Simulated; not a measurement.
**Effect of pressure 5 GPa on IrGe4**

Base system: IrGe4 (space group P3_121, No. 152; a = 6.199 Å, c = 7.791 Å; a cell from a computed database, its experimental status unchecked).

Now apply this change: cell and atoms relaxed at a pressure of 5 GPa.

Computed with PBEsol, PAW, 420 eV (scalar-relativistic without spin-orbit coupling). k-mesh 7×7×5 (Γ-centred); smearing 0.05 eV (Fermi–Dirac).

```yaml
volume_per_atom: 16.66 Å³ (base 17.29 Å³)
density: 9.62 g/cm³ (base 9.27 g/cm³)
lattice_parameter_a: 6.118 Å (base 6.199 Å)
c/a ratio: 1.260 (base 1.257)
band_gap: zero (base zero)
```

Final structure:

```xyz
15
Lattice="6.1176 0.0000 0.0000 -3.0588 5.2980 0.0000 0.0000 0.0000 7.7100" Properties=species:S:1:pos:R:3 pbc="T T T"
Ge    -1.8917     3.2766     5.1400
Ge     1.1670     2.0214     0.0000
Ge     3.7835     0.0000     2.5700
Ge    -0.2648     0.4587     5.1400
Ge     2.7940     4.8393     0.0000
Ge     0.5296     0.0000     2.5700
Ge     3.9592     1.4083     6.8218
Ge     2.9183     2.7246     1.6818
Ge     2.2988     1.1650     4.2518
Ge    -0.7600     4.1329     0.8881
Ge     0.9005     3.8897     6.0281
Ge    -0.1405     2.5733     3.4581
Ir     2.0966     3.6315     3.8550
Ir     1.9243     0.0000     6.4250
Ir    -0.9622     1.6665     1.2850
```

Load acts through the strain it causes; cell and atoms are relaxed under it. Stability against distortions was not tested. No other phases were tried under pressure. The final runs are not spin-polarised. An odd electron count without spin: IrGe4.
